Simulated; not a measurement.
The parent structure is BaAg$_{2}$GeS$_{4}$ (space group I-42m, No. 121; a = 6.846 Å, c = 8.279 Å). Axes: x, y, z lie along a, b, c of the conventional cell.

Calculations: PBE/PAW, spin-orbit coupling left out.

Strains are applied to the cell and any free atomic positions relax; under biaxial strain the out-of-plane vector relaxes too.

One change was made to it. Results:

| quantity | base | after |
|---|---|---|
| hole mass | 0.84 mₑ along k, 0.49 mₑ across (at M) | 0.96 mₑ along k, 0.44 mₑ across (at M) |
| smallest direct gap | 1.22 eV | 1.15 eV |
| energy relative to the base (free energy F) | 0 meV/atom | +2.5 meV/atom |
| volume per atom | 24.25 Å³ | 24.45 Å³ |

Which of these changes matches the shifts?
(A) biaxial strain +0.75 %, plane normal [001], relaxed out of plane
(B) biaxial strain +1.50 %, plane normal [001], relaxed out of plane
(C) biaxial strain +3.00 %, plane normal [001], relaxed out of plane
(D) biaxial strain +2.25 %, plane normal [001], relaxed out of plane

B, biaxial strain +1.50 %, plane normal [001], relaxed out of plane. For comparison, the energy relative to the base in the other runs: biaxial strain +2.25 %, plane normal [001], relaxed out of plane gives +5.6 meV/atom; biaxial strain +0.75 %, plane normal [001], relaxed out of plane gives +0.6 meV/atom; biaxial strain +3.00 %, plane normal [001], relaxed out of plane gives +10 meV/atom.

Masses are band curvatures over ±0.01 Å⁻¹ around the edge. Along k means along the line from Γ to the band edge. No phonon test of stability was made.
